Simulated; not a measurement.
Start from NbC in the rock salt structure (space group Fm-3m, No. 225; a = 4.4852 Å).

(Cell as relaxed with PBE.)

Levels (PAW): PBE (420 eV, scalar-relativistic without spin-orbit coupling); PBEsol (420 eV, spin-orbit coupling left out).

Each level relaxes its own structure.

```tsv
base	PBE	PBEsol
volume per atom	11.28 Å³	11.01 Å³
lattice parameter a	4.485 Å	4.450 Å
band gap	zero	zero
```

Now apply this change: B takes the place of C on all its sites, then cell and atoms are relaxed.

| quantity | PBE | PBEsol |
|---|---|---|
| volume per atom | 12.27 Å³ | (withheld) |
| band gap | zero | (withheld) |

**Question.** What does PBEsol give?

**Answer.** 
- volume per atom, PBEsol: 11.98 Å³
- band gap, PBEsol: zero

PBE's volume per atom lies 0.283 Å³ above PBEsol's (2.4 %); the two agree on the band gap. Neither level is exact; PBEsol is the comparison here, not a measurement.

Whether these cells are dynamically stable was not tested. As relaxed here, NbB is a hypothetical phase, not in the database extracts checked. The final runs are not spin-polarised. An odd electron count without spin: NbC.
